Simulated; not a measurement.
Starting structure for a constructed model of the (111) surface of fcc Ni, ferromagnetic, a layer of Si in place of the second plane (bottom of the slab: a bare face, its two planes held).

```yaml
crystal:
  lattice:
    - [2.48857, 0.00000, 0.00000]
    - [-1.24429, 2.15517, 0.00000]
    - [0.00000, 0.00000, 26.50000]
  atoms:
    - { symbol: Ni, position: [0.33333, 0.66667, 0.31125] }
    - { symbol: Ni, position: [0.66667, 0.33333, 0.38793] }
    - { symbol: Ni, position: [0.00000, 0.00000, 0.46461] }
    - { symbol: Ni, position: [0.33333, 0.66667, 0.54128] }
    - { symbol: Si, position: [0.66667, 0.33333, 0.61501] }
    - { symbol: Ni, position: [0.00000, 0.00000, 0.68875] }
```

Level of theory: PBE (plane waves to 420 eV, PAW).

Set-up: 6 atoms, 10.0 Å thick at the start (thin: gaps and levels are the slab's own); mesh 17x17x1; 0.1 eV smearing; dipole correction on; 2 atoms held, the rest relaxed; symmetry of the start imposed; spin-polarised, no spin-orbit, no U. Held atoms (counted from 1): 1, 2.

Question: Which atoms move most when this structure relaxes, how far, and what energy is gained?

Answer: the energy falls by 0.066 eV. The run ends with a moment of 2.1 μB a cell. In PBE it is, or lies within 0.01 eV a 1x1 cell of, the lowest of the 2 structures of its composition computed so far; larger cells were not tried. Moves over a fifth of the largest (Å, atoms counted from 1):

```json
[
 {"atom": "Ni6", "Δx": "0.00", "Δy": "0.00", "Δz": "-0.16"},
 {"atom": "Si5", "Δx": "0.00", "Δy": "0.00", "Δz": "-0.05"},
 {"atom": "Ni4", "Δx": "0.00", "Δy": "0.00", "Δz": "0.04"}
]
```

Path of the relaxation:

```
step  E − E_final (eV)  largest force component (eV/Å)
----  ----------------  ------------------------------
1                0.066                           0.694
2                0.032                           0.506
3                0.003                           0.139
4                0.000                           0.054
5                0.000                           0.001
```
